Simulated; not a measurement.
The starting structures come from a database of crystals and need not be the phases stable at ambient conditions.

 Where the default PAW files enter, the runs use the earlier of the program's two default sets.

Consider the following.

```
CELL_PARAMETERS angstrom
      3.80620     0.00000     0.00000
      0.00000     3.80620     0.00000
      0.00000     0.00000     3.80620
ATOMIC_POSITIONS crystal
  W  0.00000 0.00000 0.00000
  O  0.00000 0.00000 0.50000
  O  0.50000 0.00000 0.00000
  O  0.00000 0.50000 0.00000
```

Space group of this cell: Pm-3m, ReO3 type. The cell is taken as given; by PBEsol its mean pressure is -1.3 GPa.

All values below come from PBEsol (plane waves, PAW).

The current runs along the normal of the first two printed vectors; no spin-orbit coupling. Scaled by the factor s: all lengths (ions clamped). Meshes 8×8×8 and 8×8 across the current in all rows.

| s | mean pressure (GPa) | band gap (eV) |
|---|---|---|
| 0.98 | 15.5 | 0.66 |
| 1.00 | -1.3 | 0.58 |
| 1.02 | -13.8 | ? |

Task: Take the slope of the band gap against ln s from the two given rows, extrapolate to s = 1.02, and say what the run there gives.

Result: Slope = (0.66 − 0.58) / ln 0.98 = -3.96 eV. The line gives 0.58 + (-3.96) × ln 1.02 = 0.50 eV. The run gives 0.51 eV, which agrees with the line within the rounding of the table: the gap is close to linear in ln s over this range.
